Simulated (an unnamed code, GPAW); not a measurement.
A GPAW input for a self-consistent single point of LiCa6Ge (Fm-3m, 8 atoms in the cell) (DFT LDA (Perdew-Wang 92), plane waves, GPAW PAW datasets LDA (gpaw-data 1.0.1)):

```python
from ase import Atoms
from ase.units import GPa
from gpaw import GPAW

atoms = Atoms(['Li', 'Ca', 'Ca', 'Ca', 'Ca', 'Ca', 'Ca', 'Ge'],
              cell=[[0.000000, 5.096755, 5.096755],
                    [5.096755, 0.000000, 5.096755],
                    [5.096755, 5.096755, 0.000000]],
              scaled_positions=[[0.500000, 0.500000, 0.500000],
                                [0.500000, 0.000000, 0.000000],
                                [0.500000, 0.000000, 0.500000],
                                [0.000000, 0.500000, 0.500000],
                                [0.000000, 0.500000, 0.000000],
                                [0.500000, 0.500000, 0.000000],
                                [0.000000, 0.000000, 0.500000],
                                [0.000000, 0.000000, 0.000000]],
              pbc=True)

calc = GPAW(mode={'name': 'pw', 'ecut': 600},
            xc='LDA',
            kpts={'size': (4, 4, 4), 'gamma': True},
            occupations={'name': 'methfessel-paxton', 'width': 0.2, 'order': 0},
            nbands=-14,
            convergence={'density': 1e-05},
            symmetry={'symmorphic': False, 'tolerance': 0.0005},
            maxiter=100,
            txt='-')

atoms.calc = calc

energy = atoms.get_potential_energy()
print('Energy (eV):', round(energy, 6))
forces = atoms.get_forces()
print('Forces (eV/Ang):')
print(forces.round(5))
stress = atoms.get_stress()
print('Stress (GPa, Voigt):', (stress / GPa).round(4))
```

### Question
Write the same calculation as an input for the unnamed code.

### Answer
One input that does it (others would too):

Unnamed-code input:
```yaml
# LiCa6Ge
crystal:
  lattice:
    - [0.000000, 5.096755, 5.096755]
    - [5.096755, 0.000000, 5.096755]
    - [5.096755, 5.096755, 0.000000]
  atoms:
    - { symbol: Li, position_ang: [5.096755, 5.096755, 5.096755] }
    - { symbol: Ca, position_ang: [0.000000, 2.548377, 2.548377] }
    - { symbol: Ca, position_ang: [2.548377, 5.096755, 2.548377] }
    - { symbol: Ca, position_ang: [5.096755, 2.548377, 2.548377] }
    - { symbol: Ca, position_ang: [2.548377, 0.000000, 2.548377] }
    - { symbol: Ca, position_ang: [2.548377, 2.548377, 5.096755] }
    - { symbol: Ca, position_ang: [2.548377, 2.548377, 0.000000] }
    - { symbol: Ge, position_ang: [0.000000, 0.000000, 0.000000] }
basis:
  ecutwfc: 420.0
kpoints:
  mp_grid: { grid: [4, 4, 4] }
hamiltonian:
  xc: lda
  pseudopotentials: { paw: { folder: ./paw }, kind: paw }
scf:
  occupations: { method: gaussian, width: 0.2 }
output:
  forces: true
  eigenvalues: true
  stress: true
```

Basis settings and potentials, where a program has them, do not carry over. This input uses DFT, LDA (PW92), plane waves, PAW files made with PBE. LDA parametrisations can differ slightly between programs. Both were run: pressure -2.00 GPa in GPAW and -2.12 in the unnamed code. The unnamed code's pressure is the one without its finite-basis correction.

On the unnamed code: the starting cell comes from a database of computed structures (which also holds hypothetical and non-ambient phases and stackings), without a prior relaxation at this level.

On GPAW: the starting cell comes from a database of computed structures (which also holds hypothetical and non-ambient phases and stackings), without a prior relaxation at this level.
